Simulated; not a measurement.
A structure of fcc Al (1 1 1) on diamond (1 1 1) (film strained to the substrate, faces as cut) off equilibrium:

```yaml
crystal:
  lattice:
    - [5.05093, 0.00000, 0.00405]
    - [2.52547, 4.37424, -0.00001]
    - [-0.92813, -1.65133, 23.50860]
  atoms:
    - { symbol: C, position: [0.95852, 0.60642, 0.06025] }
    - { symbol: C, position: [0.45690, 0.60645, 0.06023] }
    - { symbol: C, position: [0.95762, 0.10706, 0.06072] }
    - { symbol: C, position: [0.45913, 0.10340, 0.05969] }
    - { symbol: C, position: [0.28916, 0.93129, 0.04061] }
    - { symbol: C, position: [0.79446, 0.93135, 0.04068] }
    - { symbol: C, position: [0.29280, 0.42914, 0.04025] }
    - { symbol: C, position: [0.78993, 0.43496, 0.04068] }
    - { symbol: C, position: [0.62337, 0.30630, 0.14864] }
    - { symbol: C, position: [0.12419, 0.30634, 0.14864] }
    - { symbol: C, position: [0.62377, 0.80623, 0.14856] }
    - { symbol: C, position: [0.12359, 0.80669, 0.14869] }
    - { symbol: C, position: [0.95769, 0.63131, 0.12683] }
    - { symbol: C, position: [0.45697, 0.63128, 0.12683] }
    - { symbol: C, position: [0.95679, 0.13255, 0.12697] }
    - { symbol: C, position: [0.45757, 0.13076, 0.12659] }
    - { symbol: C, position: [0.28952, 0.00633, 0.23648] }
    - { symbol: C, position: [0.78934, 0.00632, 0.23649] }
    - { symbol: C, position: [0.28938, 0.50642, 0.23652] }
    - { symbol: C, position: [0.78949, 0.50623, 0.23647] }
    - { symbol: C, position: [0.62284, 0.33129, 0.21456] }
    - { symbol: C, position: [0.12317, 0.33131, 0.21455] }
    - { symbol: C, position: [0.62303, 0.83120, 0.21450] }
    - { symbol: C, position: [0.12295, 0.83138, 0.21457] }
    - { symbol: C, position: [0.95505, 0.70627, 0.32421] }
    - { symbol: C, position: [0.45509, 0.70621, 0.32418] }
    - { symbol: C, position: [0.95516, 0.20623, 0.32425] }
    - { symbol: C, position: [0.45503, 0.20636, 0.32420] }
    - { symbol: C, position: [0.28869, 0.03129, 0.30226] }
    - { symbol: C, position: [0.78864, 0.03129, 0.30228] }
    - { symbol: C, position: [0.28860, 0.53132, 0.30228] }
    - { symbol: C, position: [0.78873, 0.53117, 0.30227] }
    - { symbol: C, position: [0.62055, 0.40630, 0.41193] }
    - { symbol: C, position: [0.12056, 0.40649, 0.41194] }
    - { symbol: C, position: [0.62050, 0.90627, 0.41183] }
    - { symbol: C, position: [0.12057, 0.90611, 0.41191] }
    - { symbol: C, position: [0.95418, 0.73125, 0.38995] }
    - { symbol: C, position: [0.45417, 0.73117, 0.38994] }
    - { symbol: C, position: [0.95427, 0.23127, 0.39003] }
    - { symbol: C, position: [0.45414, 0.23136, 0.38996] }
    - { symbol: C, position: [0.28487, 0.10693, 0.49939] }
    - { symbol: C, position: [0.78563, 0.10608, 0.49954] }
    - { symbol: C, position: [0.28626, 0.60642, 0.49988] }
    - { symbol: C, position: [0.78563, 0.60708, 0.49956] }
    - { symbol: C, position: [0.61946, 0.43154, 0.47784] }
    - { symbol: C, position: [0.11942, 0.43202, 0.47781] }
    - { symbol: C, position: [0.61910, 0.93164, 0.47764] }
    - { symbol: C, position: [0.11942, 0.93112, 0.47780] }
    - { symbol: C, position: [0.95249, 0.80552, 0.58595] }
    - { symbol: C, position: [0.45110, 0.80862, 0.58575] }
    - { symbol: C, position: [0.94795, 0.30756, 0.58556] }
    - { symbol: C, position: [0.45105, 0.30396, 0.58581] }
    - { symbol: C, position: [0.28339, 0.13246, 0.56553] }
    - { symbol: C, position: [0.78345, 0.13180, 0.56606] }
    - { symbol: C, position: [0.28637, 0.63153, 0.56682] }
    - { symbol: C, position: [0.78346, 0.63338, 0.56608] }
    - { symbol: Al, position: [0.41808, 0.10116, 0.66020] }
    - { symbol: Al, position: [0.77422, 0.42215, 0.66962] }
    - { symbol: Al, position: [0.06162, 0.78138, 0.67226] }
    - { symbol: Al, position: [0.71092, 0.16232, 0.76296] }
    - { symbol: Al, position: [0.06032, 0.48672, 0.76481] }
    - { symbol: Al, position: [0.39839, 0.82804, 0.76129] }
    - { symbol: Al, position: [0.04966, 0.18623, 0.86042] }
    - { symbol: Al, position: [0.37651, 0.54399, 0.86129] }
    - { symbol: Al, position: [0.72176, 0.86364, 0.86415] }
    - { symbol: Al, position: [0.35904, 0.26021, 0.95408] }
    - { symbol: Al, position: [0.72307, 0.53468, 0.95386] }
    - { symbol: Al, position: [0.04127, 0.90329, 0.96591] }
```

These are PBE (plane waves to 420 eV, PAW) values and carry that method's errors. Scalar-relativistic, without spin–orbit coupling; the runs are not spin-polarised. Its k-point mesh 6×6×1, Fermi–Dirac width 0.05 eV.

Q: What forces act on the atoms (eV/Å, in the order given), and what is the pressure?

A: 
```tsv
atom	Fx	Fy	Fz
C1	0.127	-0.188	0.344
C2	-0.113	-0.249	0.293
C3	-0.061	0.562	0.744
C4	0.056	0.026	0.101
C5	0.247	-0.132	-0.544
C6	-0.097	-0.152	-0.479
C7	-0.057	0.068	-0.433
C8	-0.013	0.153	-0.588
C9	0.014	0.027	-0.124
C10	-0.031	0.032	-0.085
C11	0.001	-0.054	-0.051
C12	-0.015	0.001	-0.046
C13	0.009	0.030	0.311
C14	-0.018	0.057	0.304
C15	0.030	-0.073	0.459
C16	-0.014	-0.110	0.380
C17	-0.018	-0.005	-0.037
C18	0.004	-0.006	-0.050
C19	-0.008	-0.004	-0.060
C20	-0.007	-0.004	-0.071
C21	-0.009	-0.011	0.034
C22	0.024	-0.012	0.030
C23	0.005	0.021	0.050
C24	0.008	0.025	0.032
C25	-0.004	0.003	-0.040
C26	-0.008	0.007	-0.025
C27	-0.008	0.003	-0.057
C28	-0.008	-0.001	-0.029
C29	0.007	-0.006	0.031
C30	-0.003	0.001	0.026
C31	0.008	-0.001	0.011
C32	-0.004	0.008	0.021
C33	-0.017	0.014	-0.044
C34	0.016	0.011	-0.059
C35	-0.028	0.019	-0.027
C36	0.006	-0.012	-0.046
C37	-0.007	0.007	0.048
C38	0.007	0.002	0.057
C39	-0.010	0.005	0.056
C40	0.004	-0.002	0.048
C41	0.040	0.015	-0.454
C42	-0.038	0.063	-0.293
C43	0.094	-0.060	-0.371
C44	-0.046	-0.022	-0.313
C45	0.030	-0.011	0.029
C46	-0.032	0.012	0.078
C47	-0.002	-0.002	0.076
C48	-0.020	0.021	0.107
C49	-0.020	-0.043	0.534
C50	0.127	-0.250	0.502
C51	-0.214	0.104	0.571
C52	0.287	0.223	0.548
C53	-0.428	0.209	-0.723
C54	0.156	-0.304	-0.449
C55	-0.063	0.074	-0.304
C56	0.305	0.038	-0.431
Al57	-0.111	-0.071	0.561
Al58	-0.143	0.179	0.133
Al59	0.043	-0.013	0.228
Al60	0.128	-0.049	0.232
Al61	0.076	-0.005	0.137
Al62	-0.129	-0.100	0.175
Al63	0.002	0.022	-0.128
Al64	-0.004	-0.088	-0.167
Al65	-0.054	-0.004	-0.170
Al66	0.035	-0.234	-0.040
Al67	0.067	0.219	-0.016
Al68	-0.101	0.019	-0.539
```

Pressure: 0.23 GPa.
